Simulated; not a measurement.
We consider BaF2 (Pnma, No. 62, 12 atoms in the cell; start mp-555585; a measured phase of this formula has another space group), described by LDA (PAW).

Run with plane-wave cutoff 520 eV, 6×8×4 k mesh (along the axes of the cell as run), Fermi–Dirac smearing 0.01 eV, scalar-relativistic PAW data made under PBE.

Cell (relaxed at this level):

BaF₂ is modelled in the orthorhombic space group Pnma (No. 62), Pearson symbol oP12. Lattice parameters: a = 6.518 Å, b = 3.932 Å, c = 7.760 Å, α = β = γ = 90.00°. Ba on 4c has 7 F at 2.537–2.727 Å and 2 F at 2.925 Å. F1 on 4c is surrounded by 3 Ba at 2.648–2.727 Å and 2 Ba at 2.925 Å. F2 on 4c sees 4 Ba at 2.537–2.581 Å (tetrahedral). (Neighbours: up to the widest gap in distance over summed covalent radii, below 1.35, at either atom; cation-cation and far metal-metal contacts left out.)

**Question.** Estimate the band gap that the calculation returns.

**Answer.** 
- band gap: 7.04 eV

Spin–orbit coupling is not included.

It cost very roughly 120 core-seconds of CPU time.

A start named mp-… is a Materials Project structure, which need not be a measured phase.
